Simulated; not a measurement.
cubic perovskite KNbO3, (001) cell, strained to SrZrO3 (KNbO3 held in this type, which need not be the stable form; untilted and non-polar, as the cell's symmetry holds it, where a distortion can lie lower; held in plane at the lattice of SrZrO3): strain +3.62 and +3.62 % in plane, -1.26 % along the normal after relaxing.

```xyz
5
Lattice="4.1721 0.0000 0.0000 0.0000 4.1721 0.0000 0.0000 0.0000 3.9758" Properties=species:S:1:pos:R:3 pbc="T T T"
K      0.0000     0.0000     0.0000
O      2.0860     2.0860     0.0000
Nb     2.0860     2.0860     1.9879
O      2.0860     0.0000     1.9879
O      0.0000     2.0860     1.9879
```

Levels used, each named beside its values: PBE (plane waves to 420 eV, PAW); HSE06 (plane waves to 420 eV, PAW). Geometries and values that name no level are of the first. Spin–orbit coupling is left out; the runs are not spin-polarised; PBE gaps are too small against experiment. Its k-point mesh 8×8×8, Fermi–Dirac width 0.01 eV. HSE06 ran on meshes of its own (5×5×5); its edges and gaps are taken over the mesh and over extra points off it, mostly where PBE has its edges.

All levels ran on one geometry.

| level | mesh | gap (eV) | valence edge over the mean potential (eV) | conduction edge (eV) |
|---|---|---|---|---|
| PBE | 8×8×8 | 1.34 | 3.50 | 4.84 |
| HSE06 | 5×5×5 | [?] | [?] | [?] |

Problem. Fill in the missing entries.

Solution. 
- HSE06, gap (eV): 2.50
- HSE06, valence edge over the mean potential (eV): 2.48
- HSE06, conduction edge (eV): 4.98
